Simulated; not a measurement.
Ru (Fm-3m, No. 225, 1 atom in the cell; start COD 1534914; another form than the element's usual one), treated with PBE (PAW).

Numerical settings: plane-wave cutoff 520 eV, 24×24×24 k mesh, Fermi–Dirac smearing 0.05 eV, no spin polarisation, scalar-relativistic PAW data made under PBE.

Cell (relaxed at this level):

```xyz
1
Lattice="0.0000 1.9052 1.9052 1.9052 0.0000 1.9052 1.9052 1.9052 0.0000" Properties=species:S:1:pos:R:3 pbc="T T T"
Ru     0.0000     0.0000     0.0000
```

Task: Give the computed bulk modulus B0.

Result: 
* **bulk modulus B0**: 307 GPa

Note: the bulk modulus is −V dP/dV from two relaxed cells at ±2 % in volume; the relaxation could not lower the start's symmetry, so the cell can be a saddle point above a distorted one.

Cost on a shared machine: very roughly 22 core-seconds.
